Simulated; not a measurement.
Consider a 64-atom cell of (Ga,In)P started in the zinc blende structure, site fractions Ga 0.500, In 0.500, short-range order -0.21 among the nearest mixed sites of the first mixed sublattice (0 is random, a negative value favours unlike neighbours), space group P1 at the end. Its start:

```xyz
64
Lattice="11.3830 -0.0006 0.0028 -0.0006 11.3826 -0.0005 0.0028 -0.0005 11.3829" Properties=species:S:1:pos:R:3 pbc="T T T"
Ga     5.7045    -0.0255    -0.0234
In     8.5251     2.8180    -0.0423
In     8.5233    -0.0033     2.8160
Ga    -0.0285    -0.0173    -0.0120
In     2.8441     2.8449     0.0062
In     5.6839     5.7140    -0.0212
Ga     8.5030     8.5548    -0.0718
In     2.8623     0.0052     2.8718
Ga     5.6586     2.8168     2.8232
In     8.4759     5.6900     2.7717
Ga     5.6637    -0.0363     5.7191
In     8.5536     2.8136     5.7218
In     8.5340    -0.0126     8.5489
In    -0.0196     5.7113    -0.0780
In     2.8759     8.5482    -0.0244
Ga     0.0292     2.7861     2.8737
Ga     2.9096     5.6941     2.8967
Ga     5.6451     8.5443     2.8747
Ga     0.0388    -0.0030     5.7069
In     2.8563     2.8563     5.6917
In     5.6436     5.7164     5.7283
In     8.5023     8.5904     5.7510
In     2.8500    -0.0247     8.5185
Ga     5.6846     2.8289     8.5469
Ga     8.5449     5.7272     8.5643
In     0.0328     8.5852     2.8451
In     0.0907     5.6703     5.7742
Ga     2.8930     8.5271     5.7296
Ga     0.0068     2.8534     8.5313
Ga     2.8202     5.7211     8.5099
Ga     5.6939     8.5668     8.5377
Ga     0.0041     8.5321     8.5409
P      6.9582     1.4193     1.3976
P     10.0450     4.1787     1.4755
P     10.0987     1.3873     4.2784
P      1.2959     1.3865     1.4120
P      4.2818     4.2859     1.5467
P      7.0830     7.3027     1.3955
P      9.9420     9.9208     1.2655
P      4.4235     1.4137     4.2926
P      7.0207     4.2012     4.2175
P      9.9568     7.0898     4.2983
P      6.9577     1.3914     7.1255
P      9.9545     4.2874     7.2732
P     10.1175     1.4165     9.9429
P      1.5063     7.0329     1.4782
P      4.4090     9.9708     1.4200
P      1.4470     4.2626     4.1152
P      4.2047     7.1944     4.2305
P      6.9600     9.9600     4.2752
P      1.3018     1.4387     7.1179
P      4.2541     4.2632     7.2899
P      7.1058     7.1190     7.2743
P     10.1256     9.9726     7.1279
P      4.3944     1.3971     9.9662
P      7.1136     4.2727     9.8109
P      9.8853     7.2101     9.8803
P      1.4610     9.9502     4.4398
P      1.5116     7.2246     7.1953
P      4.3413     9.8821     7.0629
P      1.4383     4.2771     9.7992
P      4.2647     7.1223     9.7837
P      7.0356     9.8987    10.0026
P      1.2846     9.9568     9.9655
```

The mixing enthalpy is taken against the end members in the zinc blende type, relaxed in the same cell and mesh.

Method: PBE (plane waves to 420 eV, PAW). Spin–orbit coupling is left out; PBE gaps are too small against experiment. Its k-point mesh 2×2×2 shifted by 0.5, 0.5, 0.5, Fermi–Dirac width 0.01 eV.

```
end member  weight  volume per atom (Å³)  PBE gap (eV)
----------  ------  --------------------  ------------
GaP          0.500                 20.88          1.57
InP          0.500                 26.46          0.44
```

Problem. Predict the alloy's volume, bond lengths, mixing enthalpy and gap.

Solution. The volume per atom comes out as 23.53 Å³ and the Ga–P bonds (within 1.22 times the sum of covalent radii) is 2.407 Å on average, from 2.378 to 2.454 (64). The In–P bonds (within 1.22 times the sum of covalent radii) is 2.561 Å on average, from 2.522 to 2.590 (64) and the mixing enthalpy per site of the mixed sublattice comes out as 37 meV. The departure of the mean lattice parameter from Vegard's line is under 0.15 %, inside the noise of the relaxations and the PBE gap over the mesh and listed points off it comes out as 0.83 eV.
